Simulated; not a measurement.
BP under load (space group I-4m2), r2SCAN with spin-orbit coupling, rigid bands. Condition of this run: uniaxial stress zz = 1 GPa (compression positive) (the target of the relaxation). Band gap 1.35 eV, N_c = 1.77e19 cm⁻³ and N_v = 1.35e19 cm⁻³ at 300 K, conductivity masses along x (a = (0.00, 2.27, 2.26) Å; b = (2.27, 0.00, 2.26) Å; c = (2.27, 2.27, 0.00) Å) of 0.259 mₑ (electrons) and 0.402 mₑ (holes). Take k_BT = 0.02585 eV.

A film of it is 8 nm thick, with its normal along the direction named. Estimate the confinement energies in an infinite well.

ħ²π²/(2m t²) = 0.376 eV·nm²/(m/mₑ × t²) gives 22.7 meV for electrons and 14.6 meV for holes, so the gap would widen to about 1.39 eV. Finite barriers and nonparabolic bands lower this, and this average mass stands in for several valleys or bands. Among those of equal energy the heaviest mass along the normal sets the lowest level, but the load splits them, so their offsets count too.

What built-in voltage has an abrupt junction with N_A = 1e17 and N_D = 1e18 cm⁻³, all dopants ionised?

V_bi = E_g/e − (k_BT/e) ln(N_c N_v/(N_A N_D)) = 1.35 − 0.02585 × 7.78 = 1.15 V, for the computed gap.

Find the intrinsic carrier density and the intrinsic Fermi level.

n_i = √(N_c N_v) exp(−E_g/2k_BT) = 1.55e19 × exp(−26.11) = 7.1e7 cm⁻³. The level lies (k_BT/2) ln(N_v/N_c) = -4 meV from mid-gap (positive towards the conduction band). Each 0.1 eV added to the gap lowers n_i by a factor of 6.9.

Rigid bands with the computed gap; masses take one relaxation time for all states.
